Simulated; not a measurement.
A 54-atom cell of Sc on the W site in bcc W, charge 0, off equilibrium (a step of a relaxation). All values below come from PBE, PAW (plane waves to 420 eV). 4×4×4 shifted k-points, no spin polarisation. The relaxation began from host sites. No random moves were made, so the site's symmetry is held.

```
54
Lattice="9.553 0.000 0.000 0.000 9.553 0.000 0.000 0.000 9.553" Properties=species:S:1:pos:R:3 pbc="T T T"
Sc     0.000     0.000     0.000
W      1.592     1.592     1.592
W      0.000     0.000     3.184
W      1.592     1.592     4.776
W      0.000     0.000     6.369
W      1.592     1.592     7.961
W      0.000     3.184     0.000
W      1.592     4.776     1.592
W      0.000     3.184     3.184
W      1.592     4.776     4.776
W      0.000     3.184     6.369
W      1.592     4.776     7.961
W      0.000     6.369     0.000
W      1.592     7.961     1.592
W      0.000     6.369     3.184
W      1.592     7.961     4.776
W      0.000     6.369     6.369
W      1.592     7.961     7.961
W      3.184     0.000     0.000
W      4.776     1.592     1.592
W      3.184     0.000     3.184
W      4.776     1.592     4.776
W      3.184     0.000     6.369
W      4.776     1.592     7.961
W      3.184     3.184     0.000
W      4.776     4.776     1.592
W      3.184     3.184     3.184
W      4.776     4.776     4.776
W      3.184     3.184     6.369
W      4.776     4.776     7.961
W      3.184     6.369     0.000
W      4.776     7.961     1.592
W      3.184     6.369     3.184
W      4.776     7.961     4.776
W      3.184     6.369     6.369
W      4.776     7.961     7.961
W      6.369     0.000     0.000
W      7.961     1.592     1.592
W      6.369     0.000     3.184
W      7.961     1.592     4.776
W      6.369     0.000     6.369
W      7.961     1.592     7.961
W      6.369     3.184     0.000
W      7.961     4.776     1.592
W      6.369     3.184     3.184
W      7.961     4.776     4.776
W      6.369     3.184     6.369
W      7.961     4.776     7.961
W      6.369     6.369     0.000
W      7.961     7.961     1.592
W      6.369     6.369     3.184
W      7.961     7.961     4.776
W      6.369     6.369     6.369
W      7.961     7.961     7.961
```

Task: Which atoms (counted from 1) feel the largest forces, and how much energy is released by the end of this relaxation?

Result: 
| atom | Fx | Fy | Fz | size (eV/Å) |
|---|---|---|---|---|
| W2 | 0.45 | 0.45 | 0.45 | 0.78 |
| W6 | 0.45 | 0.45 | -0.45 | 0.78 |
| W14 | 0.45 | -0.45 | 0.45 | 0.78 |
| W18 | 0.45 | -0.45 | -0.45 | 0.78 |
| W50 | -0.45 | -0.45 | 0.45 | 0.78 |
| W54 | -0.45 | -0.45 | -0.45 | 0.78 |
| W42 | -0.45 | 0.45 | -0.45 | 0.78 |
| W38 | -0.45 | 0.45 | 0.45 | 0.78 |
Relaxation lowers the energy by 0.12 eV.
